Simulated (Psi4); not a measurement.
Psi4 1.11, unrestricted PBE/def2-svpd: B(H)3(CO) triplet (B.[C-]#[O+]), charge 0, multiplicity 3, 6 atoms. The geometry is a generated start, not checked to be a minimum at this level.

```yaml
task: energy
method: pbe
basis: def2-svpd
memory: 3 GB
maxiter: 100
keys_of_the_molecule_block: symmetry c1
scf_type: df (default)
e_convergence: 1e-06 (default)
d_convergence: 1e-06 (default)
dft_radial_points: 75 (default)
dft_spherical_points: 302 (default)
basis_functions: 87
grid_points: 131303
```

```xyz
6

B     -0.4924    -0.0352    -0.1482
H     -1.0945    -0.4743     0.7754
H     -0.8639     1.0471    -0.4604
H     -0.4605    -0.7871    -1.0675
O      2.0024     0.1592     0.6119
C      0.9089     0.0903     0.2887
```

Charge 0 and multiplicity 3 are set for this test and not shown to be the ground state.

With the defaults (diis_max_vecs = 10, damping_percentage = 0, diis = true, scf_initial_accelerator = adiis, guess = auto, which took SAD, level_shift = 0, level_shift_cutoff = 0.01) it converges in 20 SCF iterations. One run each on 2 threads, with these changes:
- guess = sadno
- damping_percentage = 60, diis = false, scf_initial_accelerator = none
- diis_max_vecs = 6
- diis_max_vecs = 3
- diis_max_vecs = 20
- damping_percentage = 60
- level_shift = 0.5, level_shift_cutoff = 0.001
- guess = huckel
- level_shift = 0.1, level_shift_cutoff = 0.001

Q: Name the settings that don't reach the solution of the defaults.

A: No convergence: diis_max_vecs = 3; damping_percentage = 60; damping_percentage = 60, diis = false, scf_initial_accelerator = none (the run ends without SCF convergence in 100 iterations). The rest reach the solution of the defaults.

```json
[
 {"setting": "guess = sadno", "SCF iterations": "17", "end": "same solution"},
 {"setting": "diis_max_vecs = 20", "SCF iterations": "19", "end": "same solution"},
 {"setting": "the defaults", "SCF iterations": "20", "end": "same solution"},
 {"setting": "guess = huckel", "SCF iterations": "20", "end": "same solution"},
 {"setting": "diis_max_vecs = 6", "SCF iterations": "21", "end": "same solution"},
 {"setting": "level_shift = 0.1, level_shift_cutoff = 0.001", "SCF iterations": "33", "end": "same solution"},
 {"setting": "level_shift = 0.5, level_shift_cutoff = 0.001", "SCF iterations": "48", "end": "same solution"},
 {"setting": "diis_max_vecs = 3", "SCF iterations": "100", "end": "no convergence"},
 {"setting": "damping_percentage = 60", "SCF iterations": "100", "end": "no convergence"},
 {"setting": "damping_percentage = 60, diis = false, scf_initial_accelerator = none", "SCF iterations": "100", "end": "no convergence"}
]
```

1 further run of the study ended by our limits or in an error and is left out.
